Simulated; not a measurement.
```
Ca
1.0
    3.90913     0.00000     0.00000
   -1.95457     3.38541     0.00000
    0.00000     0.00000    67.09966
Ca
21
Direct
  0.00000   0.00000   0.00001
  0.66667   0.33333   0.04768
  0.33333   0.66667   0.09524
  0.00000   0.00000   0.14280
  0.66667   0.33333   0.19046
  0.00000   0.00000   0.23812
  0.33333   0.66667   0.28569
  0.66667   0.33333   0.33335
  0.33333   0.66667   0.38101
  0.00000   0.00000   0.42857
  0.66667   0.33333   0.47613
  0.33333   0.66667   0.52379
  0.66667   0.33333   0.57145
  0.00000   0.00000   0.61902
  0.33333   0.66667   0.66668
  0.00000   0.00000   0.71434
  0.66667   0.33333   0.76190
  0.33333   0.66667   0.80947
  0.00000   0.00000   0.85713
  0.33333   0.66667   0.90479
  0.66667   0.33333   0.95236
```

These are PBE (plane waves to 420 eV, PAW) values and carry that method's errors. Scalar-relativistic, without spin–orbit coupling. Its k-point mesh 27×27×2, Fermi–Dirac width 0.1 eV.

**Question.** Which polytype is this, and how does it compare with the cubic form?

**Answer.** Ca 21R (hccchcc), stacking ACBACABCBACBCABACBABC, hexagonality 29 %, space group R-3m (a stacking that need not occur in nature); +2 meV/atom against 3C, layer spacing over a = 0.8174 (ideal 0.8165).
